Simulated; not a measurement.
Start of a relaxation of fcc Pb (0 0 1) on cubic HfO2 (0 0 1) (film strained to the substrate, started from cuts of the bulks and a machine-learned relaxation; slabs Hf6O10 and Pb4, which can lie off the formulas), prepared with a machine-learned potential:

```xyz
20
Lattice="3.6045 0.0000 -0.0078 0.0000 3.6045 -0.0125 0.5449 0.2113 25.0220" Properties=species:S:1:pos:R:3 pbc="T T T"
Hf     3.5975     3.5890     3.5965
Hf     1.9285     1.7839     1.0948
Hf     3.6120     3.5933     8.8024
Hf     1.8185     1.7816     6.2117
Hf     3.8325     3.6249    13.9415
Hf     1.7960     1.8156    11.4154
O      1.9427     3.5819     2.0887
O      3.7281     1.7879     2.5720
O      1.7582     3.5927     7.2291
O      3.5604     1.7917     7.7913
O      3.6127     1.8143     5.1893
O      1.8222     3.6201     4.6462
O      2.0259     3.6237    12.4437
O      3.8639     1.8166    12.9726
O      3.6236     1.8315    10.3818
O      1.8049     3.6249     9.8293
Pb     1.0960     1.0271    18.8739
Pb     2.2175     2.7118    16.1608
Pb     0.6767     1.0509    23.9251
Pb     2.8985     2.8860    21.2828
```

Method: PBE (plane waves to 420 eV, PAW). Scalar-relativistic, without spin–orbit coupling; the runs are not spin-polarised. Its k-point mesh 9×9×1, Fermi–Dirac width 0.05 eV.

Held fixed: cell quantities a, b, gamma; free forces relaxed under 0.04 eV/Å.

Task: What does it relax into, and how much energy is released?

Result: The energy falls by 0.571 eV, and the end has space group P1.

```xyz
20
Lattice="3.6044 -0.0001 -0.0278 0.0000 3.6045 -0.0199 0.4067 0.1609 25.3293" Properties=species:S:1:pos:R:3 pbc="T T T"
Hf     3.5208     3.7515     3.6731
Hf     1.6963     1.9325     1.1957
Hf     3.5684     3.7737     8.8835
Hf     1.7421     1.9566     6.2985
Hf     3.6040     3.8088    13.9890
Hf     1.7845     1.9950    11.5098
O      1.7022     3.7422     2.2191
O      3.5079     1.9433     2.5902
O      1.7186     3.7656     7.3449
O      3.5251     1.9661     7.8379
O      3.5322     1.9553     5.2211
O      1.7263     3.7562     4.7572
O      1.7898     3.8030    12.5930
O      3.5942     2.0020    12.9668
O      3.5774     1.9838    10.4262
O      1.7701     3.7824     9.9614
Pb     1.9041     0.2503    19.1045
Pb     1.8117     2.0288    16.1662
Pb     0.2914     0.2871    24.3927
Pb     3.7396     2.0597    21.4222
```
